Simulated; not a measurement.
The parent structure is a 12-atom supercell of Pd in the fcc (Cu type) structure (space group Fm-3m, No. 225; a = 3.908 Å) at its relaxed geometry.

All numbers come from plane-wave PAW DFT at the r2SCAN level (unnamed code 500 eV), without spin-orbit coupling.

Before the change:

```
Item       Result
--------  -------
Pressure  0.1 GPa
```

Perturbation: a neutral Se on a Pd site (arrangement A), atoms relaxed at fixed cell, starting from a slightly rattled geometry.

Task: Predict the new pressure.

Result: The pressure rises by 3.4 GPa to 3.5 GPa.

Task: What happens to the largest displacement of a host atom from its site in the perfect cell?

Result: The largest displacement of a host atom from its site in the perfect cell is 0.16 Å.

The cell is small, so the values are those of an ordered compound at a high defect concentration; dilute-limit values will differ. The final runs are not spin-polarised. Pd has a high density of states at the Fermi level and may be magnetic at this level. The defect cell is not spin-polarised.
